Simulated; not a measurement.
(MgS)6/(ZnSe)6 zinc blende (001) superlattice on Ge +1.0% (MgS held in this type, which need not be the stable form)

A (001) superlattice of 6 double layers of MgS and 6 of ZnSe (both in the zinc blende type), in-plane lattice that of Ge strained by +1 %; the cell holds Mg6S6Zn6Se6; its two interfaces are unlike, and offsets are their mean (MgS held in this type, which need not be the stable form). Offsets are the edge of ZnSe less that of MgS.

Values marked by level come from PBE (plane waves to 420 eV, PAW); HSE06 (plane waves to 420 eV, PAW); HSE06 with spin-orbit coupling (plane waves to 420 eV, PAW). Geometries and values that name no level are of the first. Values not marked SOC have no spin–orbit coupling; PBE gaps are too small against experiment. Its k-point mesh 6×6×1, Fermi–Dirac width 0.01 eV. HSE06 ran on meshes of its own (4×4×1, 5×5×4); its edges and gaps are taken over the mesh and over extra points off it, mostly where PBE has its edges.

* **period**: 33.44 Å
* **in-plane lattice vector**: 4.118 Å
* **strain of bulk MgS held on this lattice, in plane and along the normal**: +2.21 %, then -3.24 %
* **strain of bulk ZnSe held on this lattice, in plane and along the normal**: +1.60 %, then -1.83 %
* **PBE gap of the superlattice over the mesh and listed points off it**: 1.53 eV
* **HSE06 gap of the superlattice over the mesh and listed points off it**: 2.60 eV
* **HSE06+SOC gap of the superlattice over the mesh and listed points off it**: 2.46 eV
* **valence offset, ZnSe less MgS (PBE)**: +1.21 eV
* **valence offset, ZnSe less MgS (HSE06 edges on the PBE line-up)**: +1.31 eV

```yaml
crystal:
  lattice:
    - [4.11843, 0.00000, 0.00000]
    - [0.00000, 4.11843, 0.00000]
    - [0.00000, 0.00000, 33.44052]
  atoms:
    - { symbol: Mg, position: [0.00000, 0.00000, 0.00305] }
    - { symbol: S, position: [0.50000, 0.00000, 0.04446] }
    - { symbol: Mg, position: [0.50000, 0.50000, 0.08582] }
    - { symbol: S, position: [0.00000, 0.50000, 0.12698] }
    - { symbol: Mg, position: [0.00000, 0.00000, 0.16827] }
    - { symbol: S, position: [0.50000, 0.00000, 0.20946] }
    - { symbol: Mg, position: [0.50000, 0.50000, 0.25076] }
    - { symbol: S, position: [0.00000, 0.50000, 0.29196] }
    - { symbol: Mg, position: [0.00000, 0.00000, 0.33327] }
    - { symbol: S, position: [0.50000, 0.00000, 0.37447] }
    - { symbol: Mg, position: [0.50000, 0.50000, 0.41574] }
    - { symbol: S, position: [0.00000, 0.50000, 0.45680] }
    - { symbol: Zn, position: [0.00000, 0.00000, 0.49437] }
    - { symbol: Se, position: [0.50000, 0.00000, 0.53626] }
    - { symbol: Zn, position: [0.50000, 0.50000, 0.57827] }
    - { symbol: Se, position: [0.00000, 0.50000, 0.62031] }
    - { symbol: Zn, position: [0.00000, 0.00000, 0.66241] }
    - { symbol: Se, position: [0.50000, 0.00000, 0.70443] }
    - { symbol: Zn, position: [0.50000, 0.50000, 0.74652] }
    - { symbol: Se, position: [0.00000, 0.50000, 0.78854] }
    - { symbol: Zn, position: [0.00000, 0.00000, 0.83064] }
    - { symbol: Se, position: [0.50000, 0.00000, 0.87264] }
    - { symbol: Zn, position: [0.50000, 0.50000, 0.91475] }
    - { symbol: Se, position: [0.00000, 0.50000, 0.95674] }
```
